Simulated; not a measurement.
**A computed series for Cd: element substitutions**

Start from Cd in the hcp (Mg type) structure (space group P6_3/mmc, No. 194; a = 2.9621 Å, c = 5.8011 Å; close-packed planes stacked along the Cartesian z axis).

Each row replaces one element on all its sites; cell and atoms are relaxed.

Level of theory: Kohn–Sham DFT with the r2SCAN functional, run with PAW and 500 eV plane waves, no spin-orbit coupling, earlier PAW set.

| case | c/a ratio | shortest interatomic distance |
|---|---|---|
| base | 1.958 | 2.962 Å |
| Cd → Ta | 1.774 | 2.887 Å |
| Cd → In | 1.648 | 3.334 Å |
| Cd → Te | 2.531 | 3.160 Å |

Whether these cells are dynamically stable was not tested. As relaxed here, Te is a hypothetical phase, not in the database extracts checked. For Ta and In in this form, whether it has been made was not checked. The final runs are not spin-polarised. Te changed shape or symmetry markedly on relaxing and may have left the parent's structure type. No dispersion term is included. This is not the structure that Ta has at room temperature and ambient pressure. This is not the structure that In has at room temperature and ambient pressure.
